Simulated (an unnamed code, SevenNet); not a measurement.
Ladder of methods for the formation enthalpy of CsCl-type CuZn

Reference value: -0.124 eV/atom (measured, temperature not stated, not corrected to a static lattice; as tabulated in Nepal et al. (2020), arXiv:2007.11150).

| level (code) | value (eV/atom) |
|---|---|
| SevenNet-l3i5 | -0.090 |
| LDA (unnamed code) | -0.106 |
| PBE (unnamed code) | -0.091 |
| PBE-D3(BJ) (unnamed code) | ___ |
| rVV10 (unnamed code) | ___ |
| r²SCAN (unnamed code) | -0.108 |
| B3LYP (VWN-RPA form) (unnamed code) | -0.069 |
| r²SCAN0 (unnamed code) | -0.129 |
| Hartree–Fock (unnamed code) | -0.051 |

Task: What belongs in the gaps?

Result: 
- PBE-D3(BJ) (unnamed code), value (eV/atom): -0.098
- rVV10 (unnamed code), value (eV/atom): -0.083

Differences against the reference: SevenNet-l3i5 +0.034 eV/atom, LDA +0.018 eV/atom, PBE +0.033 eV/atom, PBE-D3(BJ) +0.026 eV/atom, rVV10 +0.041 eV/atom, r²SCAN +0.016 eV/atom, B3LYP (VWN-RPA form) +0.055 eV/atom, r²SCAN0 -0.005 eV/atom, Hartree–Fock +0.073 eV/atom.

Once the reference is moved by up to 0.050 eV/atom (a margin picked here for doubts on the reference and the settings, and for temperature and zero-point motion) and values within 0.010 eV/atom count as equal, the nearest can be r²SCAN0 (-0.005 eV/atom), r²SCAN (+0.016 eV/atom), LDA (+0.018 eV/atom), PBE-D3(BJ) (+0.026 eV/atom), PBE (+0.033 eV/atom), SevenNet-l3i5 (+0.034 eV/atom), rVV10 (+0.041 eV/atom) or B3LYP (VWN-RPA form) (+0.055 eV/atom).

The measured value isn't corrected to a static lattice, so vibrations enter the comparison.  B3LYP (VWN-RPA form), r²SCAN0, Hartree–Fock: the run has no spin polarisation, so it can have missed a magnetic state. Hartree–Fock: the cell is over a tenth larger than the published one: the level's own overestimate first of all, though another phase or state, or a fault of the published cell, is possible. Hartree–Fock: an element that serves as reference has a cell well above its measured volume. Each level is taken at its own relaxed cell. Cutoffs differ between the levels. The unnamed code's density-functional and Hartree–Fock values are scalar-relativistic unless marked +SOC, with PAW data made under PBE.

Machine-learned potentials (SevenNet-l3i5) are trained on DFT data: a solid inside that data is no test of them.

Differences are worked out from the printed values.
